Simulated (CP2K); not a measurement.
## Several settings converged on the (001) slab of TiSe2 (cut from a parent of space group no. 164; 3 atoms in the cell)

```xyz
3
Lattice="3.5294 0.0000 0.0000 -1.7647 3.0565 0.0000 0.0000 0.0000 17.0559" Properties=species:S:1:pos:R:3 pbc="T T T"
Ti     0.0000     0.0000     8.5279
Se     0.0000     2.0377    10.0559
Se     1.7647     1.0188     7.0000
```

Base method: PBE, GPW, TZVP-MOLOPT-SR-GTH basis, GTH-PBE potentials (GTH_POTENTIALS) (CP2K 2026.2).

Base settings: CUTOFF = 600 Ry; REL_CUTOFF = 40 Ry; SMEAR/METHOD = FERMI_DIRAC; ELECTRONIC_TEMPERATURE = 1160.45 K; KPOINTS/SCHEME = MONKHORST-PACK 5 5 1; XC_FUNCTIONAL = PBE; Ti/BASIS_SET = TZVP-MOLOPT-SR-GTH; Ti/POTENTIAL = GTH-PBE-q12; Se/BASIS_SET = TZVP-MOLOPT-SR-GTH; Se/POTENTIAL = GTH-PBE-q6.

Core times come from one kind of shared machine, to one figure; runs under 30 s give none.

**The vacuum**

The mesh stays at the base's, so the ladder's end is converged at best in this setting alone. It has a single k-point across the vacuum, so where the vacuum is thin and neighbouring layers couple, the differences also hold the error of that sampling and aren't the layers' true interaction energy.

Only quantities that move along the ladder and can be compared are tabulated; forces are left out, as grid noise moves with the cell.

```csv
vacuum between outermost atoms (Å),free energy less the last step's (meV/atom),core time / last (rough)
3.0,-34.97,0.4
4.0,4.71,0.4
5.0,5.67,–
6.0,2.23,–
7.0,0.51,–
8.0,0.04,–
10.0,-0.01,0.4
12.0,-0.04,0.4
14.0,-0.05,0.6
17.0,0.00,0.4
20.0,-0.02,0.7
25.0,-0.04,1.0
30.0,0.00,1
```

Smallest vacuum between outermost atoms (Å) that holds the free energy within 2 meV/atom of the last step, with all finer ones: 7.0; the step before is off by 2.2 meV/atom.

**The k-point mesh**

Moved along: GAMMA_CENTERED.

Only quantities that move along the ladder and can be compared are tabulated.

```tsv
KPOINTS/SCHEME	free energy less the last step's (meV/atom)	largest difference of a force vector from the last step's (eV/Å)
MONKHORST-PACK 2 2 1	422.62	0.206
MONKHORST-PACK 3 3 1	79.55	0.143
MONKHORST-PACK 4 4 1	25.99	0.124
MONKHORST-PACK 5 5 1	8.33	0.046
MONKHORST-PACK 6 6 1	1.62	0.011
MONKHORST-PACK 7 7 1	-0.33	0.001
MONKHORST-PACK 8 8 1	-0.82	0.004
MONKHORST-PACK 9 9 1	-0.77	0.004
MONKHORST-PACK 11 11 1	-0.39	0.001
MONKHORST-PACK 13 13 1	-0.12	0.001
MONKHORST-PACK 15 15 1	0.02	0.000
MONKHORST-PACK 17 17 1	0.04	0.000
MONKHORST-PACK 20 20 1	0.01	0.001
MONKHORST-PACK 24 24 1	-0.01	0.000
MONKHORST-PACK 28 28 1	0.00	0.000
```

Coarsest KPOINTS/SCHEME that holds the free energy within 0.5 meV/atom of the last step, with all finer ones: MONKHORST-PACK 11 11 1; the step before is off by 0.77 meV/atom.

Coarsest KPOINTS/SCHEME that holds the forces within 0.01 eV/Å of the last step, with all finer ones: MONKHORST-PACK 7 7 1; the step before is off by 0.011 eV/Å.

On the base run: the starting cell has typed, rounded lattice constants, without a prior relaxation at this level. The slab is cut from that crystal, and its faces are unrelaxed. Its lattice was rescaled by up to half a per cent. Spin polarisation is off, so a magnetic state, if there is one, cannot be reached. Values carry the incompleteness of an atom-centred basis. Without a gap this mesh is coarse (it stands for a supercell whose shortest in-plane vector is 18 Å).
